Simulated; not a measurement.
A 160-atom cell of Si on the Ga site in beta Ga2O3, charge +1, off equilibrium (a step of a relaxation). The numbers are results of PBE, PAW (plane waves to 420 eV), not measurements. Γ-point k-points, no spin polarisation. The relaxation began from host sites, with small random moves. Other starts of this defect can end lower.

```
160
Lattice="12.455 0.000 0.002 0.000 12.334 0.000 -2.785 0.000 11.420" Properties=species:S:1:pos:R:3 pbc="T T T"
Ga     0.000     0.020     4.544
Si     1.519     1.544     1.814
Ga     3.306    -0.009     3.913
Ga     4.803     1.547     1.124
Ga     6.247     1.541     4.542
Ga     7.764     0.008     1.788
Ga     9.503     1.543     3.927
Ga    11.102    -0.002     1.195
O     -1.009     1.540     4.248
O      1.802     0.161     0.714
O      1.358     0.127     3.172
O      3.325     1.551     2.374
O      2.971     1.539     5.048
O      5.795     0.022     1.477
O      5.241     0.007     4.217
O      8.092     1.545     0.619
O      7.613     1.547     3.220
O      9.713     0.025     2.473
O      9.185     0.000     5.090
O     12.187     1.535     1.534
Ga    -1.370     0.040    10.261
Ga     0.143     1.542     7.500
Ga     1.913    -0.006     9.604
Ga     3.431     1.542     6.863
Ga     4.840     1.541    10.242
Ga     6.371    -0.001     7.507
Ga     8.128     1.550     9.626
Ga     9.651     0.002     6.894
O     -2.379     1.552     9.949
O      0.499     0.003     6.328
O     -0.013     0.011     8.943
O      2.064     1.547     8.180
O      1.538     1.543    10.767
O      4.428     0.003     7.162
O      3.843    -0.001     9.952
O      6.718     1.544     6.336
O      6.215     1.546     8.944
O      8.293     0.004     8.217
O      7.828     0.024    10.833
O     10.659     1.544     7.180
Ga    -0.008     3.062     4.545
Ga     1.542     4.641     1.809
Ga     3.302     3.082     3.902
Ga     4.823     4.627     1.163
Ga     6.242     4.618     4.535
Ga     7.771     3.080     1.788
Ga     9.533     4.624     3.917
Ga    11.111     3.072     1.199
O     -0.963     4.616     4.219
O      1.805     2.926     0.711
O      1.356     2.945     3.170
O      3.428     4.581     2.466
O      2.929     4.604     5.072
O      5.797     3.072     1.474
O      5.235     3.075     4.214
O      8.099     4.620     0.626
O      7.616     4.611     3.223
O      9.714     3.067     2.473
O      9.189     3.086     5.089
O     12.087     4.625     1.474
Ga    -1.361     3.060    10.266
Ga     0.142     4.631     7.504
Ga     1.915     3.089     9.598
Ga     3.428     4.622     6.878
Ga     4.846     4.626    10.248
Ga     6.373     3.084     7.509
Ga     8.142     4.616     9.642
Ga     9.654     3.086     6.895
O     -2.351     4.605    10.006
O      0.500     3.085     6.327
O     -0.012     3.078     8.942
O      2.061     4.620     8.194
O      1.539     4.612    10.796
O      4.426     3.081     7.160
O      3.841     3.084     9.953
O      6.713     4.620     6.331
O      6.219     4.620     8.945
O      8.291     3.086     8.212
O      7.826     3.071    10.832
O     10.657     4.625     7.188
Ga     0.009     6.168     4.544
Ga     1.557     7.718     1.784
Ga     3.294     6.174     3.939
Ga     4.828     7.709     1.176
Ga     6.234     7.708     4.543
Ga     7.768     6.164     1.794
Ga     9.528     7.709     3.924
Ga    11.066     6.167     1.178
O     -0.975     7.713     4.232
O      1.905     6.153     0.621
O      1.387     6.146     3.233
O      3.455     7.706     2.493
O      2.947     7.709     5.098
O      5.815     6.161     1.476
O      5.235     6.158     4.237
O      8.101     7.711     0.628
O      7.610     7.709     3.232
O      9.695     6.159     2.481
O      9.200     6.162     5.086
O     12.069     7.711     1.471
Ga    -1.369     6.168    10.242
Ga     0.145     7.710     7.500
Ga     1.902     6.170     9.623
Ga     3.433     7.712     6.897
Ga     4.840     7.709    10.249
Ga     6.375     6.164     7.509
Ga     8.137     7.709     9.627
Ga     9.656     6.168     6.888
O     -2.367     7.713     9.969
O      0.495     6.167     6.330
O     -0.010     6.166     8.930
O      2.062     7.711     8.202
O      1.555     7.708    10.805
O      4.427     6.163     7.167
O      3.843     6.165     9.957
O      6.719     7.707     6.335
O      6.216     7.710     8.943
O      8.299     6.163     8.209
O      7.808     6.165    10.808
O     10.658     7.710     7.180
Ga     0.017     9.257     4.540
Ga     1.554    10.791     1.801
Ga     3.295     9.246     3.937
Ga     4.832    10.796     1.172
Ga     6.245    10.796     4.537
Ga     7.765     9.254     1.795
Ga     9.531    10.793     3.917
Ga    11.059     9.243     1.176
O     -0.965    10.806     4.221
O      1.907     9.274     0.620
O      1.393     9.271     3.225
O      3.436    10.834     2.477
O      2.928    10.805     5.081
O      5.815     9.255     1.481
O      5.234     9.254     4.242
O      8.095    10.798     0.624
O      7.616    10.803     3.221
O      9.694     9.258     2.480
O      9.200     9.257     5.088
O     12.081    10.783     1.479
Ga    -1.370     9.258    10.243
Ga     0.140    10.789     7.504
Ga     1.901     9.252     9.631
Ga     3.424    10.797     6.885
Ga     4.843    10.791    10.245
Ga     6.376     9.254     7.506
Ga     8.142    10.806     9.637
Ga     9.659     9.252     6.889
O     -2.355    10.822    10.018
O      0.491     9.253     6.332
O     -0.012     9.255     8.932
O      2.057    10.800     8.199
O      1.538    10.803    10.807
O      4.427     9.259     7.171
O      3.841     9.253     9.957
O      6.721    10.797     6.333
O      6.221    10.801     8.948
O      8.302     9.258     8.209
O      7.809     9.260    10.807
O     10.655    10.796     7.193
```

Q: Which atoms (counted from 1) feel the largest forces, and how much energy is released by the end of this relaxation?

A: 
```json
[
 {"atom": "Si2", "Fx": "0.28", "Fy": "0.05", "Fz": "0.31", "size (eV/Å)": "0.42"},
 {"atom": "O11", "Fx": "0.02", "Fy": "0.24", "Fz": "-0.18", "size (eV/Å)": "0.30"},
 {"atom": "O51", "Fx": "-0.08", "Fy": "-0.20", "Fz": "-0.14", "size (eV/Å)": "0.26"},
 {"atom": "O12", "Fx": "-0.24", "Fy": "-0.09", "Fz": "-0.01", "size (eV/Å)": "0.25"}
]
```
Relaxation lowers the energy by 0.048 eV.
